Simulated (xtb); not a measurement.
xtb 6.7.1, GFN1-xTB: Ca(OMe)(fmdH)(tmeda) (C[O][Ca]12([NH]C=[NH]->1)<-[N](C)(C)CC[N]->2(C)C), 36 atoms. The geometry is a generated start, not checked to be a minimum at this level.

method: GFN1-xTB
--acc: 1 (default)
--etemp (K): 300 (default)
detailed input (--input): none: ANC optimiser, Lindh (1995) Hessian, microcycle=20, maxdispl=1.0, hlow=0.01 (default)
basis functions: 106
valence electrons: 82

The structure is relaxed from this start with --opt LEVEL for the levels crude, sloppy, loose, lax, normal, tight, vtight, extreme, once each. Up to the end of the extreme run atoms move by at most 0.42 Å along an axis.

Problem. Choose the cheapest level whose final energy lies within 5 meV of that of extreme.

Solution. normal: 36 cycles against 68, ending 0.58 meV above.

```
level    cycles  energy above the extreme run (meV)  gradient norm (eV/Å)
-------  ------  ----------------------------------  --------------------
crude         6                                  24                  0.17
sloppy        8                                  18                  0.15
loose        10                                  15                 0.090
lax          14                                  12                 0.067
normal       36                                0.58                 0.013
tight        44                                0.25                0.0039
vtight       68                          under 0.01                0.0016
extreme      68                                   —                0.0016
```
